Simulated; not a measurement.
Consider SnO in the litharge type structure (space group P4/nmm, No. 129; layered, stacked along the Cartesian z axis).

```yaml
crystal:
  lattice:
    - [3.77006, 0.00000, 0.00000]
    - [0.00000, 3.77006, 0.00000]
    - [0.00000, 0.00000, 4.55986]
  atoms:
    - { symbol: Sn, position: [0.50000, 0.00000, 0.25348] }
    - { symbol: Sn, position: [0.00000, 0.50000, 0.74652] }
    - { symbol: O, position: [0.00000, 0.00000, 0.00000] }
    - { symbol: O, position: [0.50000, 0.50000, 0.00000] }
```

Method: PBEsol-D3(BJ), PAW, cutoff 420 eV, no SOC.

Base values:

* **Volume per atom**: 16.20 Å³
* **Band gap**: zero

Modification: the layers are restacked (one layer a cell, next layer shifted by [1/2, 1/2], start I4/mmm; a/√3 is a third of the long diagonal of a hexagonal layer's cell, and shifts in brackets are in units of the in-plane vectors) and relaxed.

Starting cell:

```yaml
crystal:
  lattice:
    - [-3.77006, 0.00000, 0.00000]
    - [0.00000, -3.77006, 0.00000]
    - [1.88503, 1.88503, 4.55986]
  atoms:
    - { symbol: Sn, position: [0.00000, 0.50000, 0.00000] }
    - { symbol: O, position: [0.62674, 0.62674, 0.25348] }
    - { symbol: O, position: [0.12674, 0.12674, 0.25348] }
    - { symbol: Sn, position: [0.75348, 0.25348, 0.50696] }
```

**Question.** What happens to the volume per atom?

**Answer.** The volume per atom rises by 7.08 Å³ (16.20 Å³ → 23.28 Å³).

**Question.** What does the calculation give for the band gap after the change?

**Answer.** The band gap goes from zero to 1.96 eV.

Stability against distortions was not tested. All final runs are without spin polarisation. A zero or small gap of SnO can be the functional's error rather than a property of the material.
